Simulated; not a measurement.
## A computed series for InAgTe2: response to strain

Start from InAgTe$_{2}$ in the chalcopyrite structure (space group I-42d, No. 122; a = 6.432 Å, c = 12.766 Å). Axes: x, y, z lie along a, b, c of the conventional cell.

Strains are applied to the cell and any free atomic positions relax.

All numbers come from PBEsol (PAW, no spin-orbit coupling).

Candidates:
(a) uniaxial strain ε_xx = +1.50 %
(b) uniaxial strain ε_xx = +2.25 %
(c) uniaxial strain ε_xx = +3.00 %

Notes on the quantities. energy relative to the base: free energy F.

Question: Order them by energy relative to the base, highest first.

Answer: (c) uniaxial strain ε_xx = +3.00 % (+5.1 meV/atom), (b) uniaxial strain ε_xx = +2.25 % (+2.9 meV/atom), (a) uniaxial strain ε_xx = +1.50 % (+1.3 meV/atom)

Stability against distortions was not tested. All final runs are without spin polarisation.
